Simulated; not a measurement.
**Mg3Sb2, pressure series**

Base system: Mg₃Sb₂ (space group P-3m1, No. 164).

```
Mg3Sb2
1.0
    4.56691     0.00000     0.00000
   -2.28346     3.95506     0.00000
    0.00000     0.00000     7.24702
Sb Mg
2 3
Cartesian
  0.00000   2.63671   1.65774
  2.28346   1.31835   5.58928
  0.00000   0.00000   0.00000
  0.00000   2.63671   4.59131
  2.28346   1.31835   2.65571
```

Cell and atoms are relaxed at each pressure.

All numbers come from r2SCAN, PAW, 500 eV (no spin-orbit coupling).

```csv
pressure (GPa),volume per atom (Å³/atom)
-2,27.480
-1,26.792
0,26.180
1.8,25.248
9,22.646
18,20.611
30,?
45,17.254
60,16.124
```

Q: Fit the third-order Birch–Murnaghan form P(V) = (3B₀/2)[(V₀/V)^(7/3) − (V₀/V)^(5/3)]·[1 + (3/4)(B₀′ − 4)((V₀/V)^(2/3) − 1)] (squares taken in P) to the rows shown and predict the withheld row.

A: Least squares on the printed values gives V₀ = 26.187 Å³/atom, B₀ = 46.3 GPa, B₀′ = 4.0; this predicts 18.801 Å³/atom, and the run gives 18.805 Å³/atom, 0.004 higher.

Load acts through the strain it causes; cell and atoms are relaxed under it. Whether these cells are dynamically stable was not tested. No other phases were tried under pressure. All final runs are without spin polarisation.
